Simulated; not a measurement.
## Step by step: formation energy of V_Y in Y (hcp, P6₃/mmc)

We look at the formation energy of V_Y in Y (hcp, P6₃/mmc). Reaction: 35 Y (hcp) → cell A.

A: a supercell of 36 sites of Y (hcp, P6₃/mmc) with one empty Y site amid 12 Y; spin state with PBE: run without spin.

Method: PAW, neutral cells at 0 K with nuclei at rest, on structures from PBE. The program runs with its PAW set soft_1. Larger cells are relaxed from a start prepared with the learned potential CHGNet, on a coarser mesh till forces fall under 0.03 eV/Å, which some starts already meet. A dispersion term (D3(BJ), or D4 for r2SCAN) was computed beside these levels and is taken off wherever the name lacks it. Space groups of crystals are read within 0.01 Å. Mesh and cell size may move defect energies by 0.1 eV or more. Cell A has symmetry P-6m2 within 0.02 Å and got no random move, so less symmetric positions, which may lie lower, weren't tried.

Total energies of the cells in eV, at zero smearing width. They compare only within one column; the weights balance every element.

```
cell      atoms  weight            PBE
--------  -----  ------  -------------
A: Y:V_Y     35      +1  -134702.35106
Y (hcp)      36  −35/36  -138552.93575
```

PBE: (-134702.35106) − 35/36 × (-138552.93575) = 1.892 eV.

What follows from the PBE value: With the reservoirs of the reaction as written, and without entropy terms or charged states, the share of sites that hold the defect in equilibrium is exp(−1.89 eV/k_BT) = 3.0×10^-10 at 1000 K.
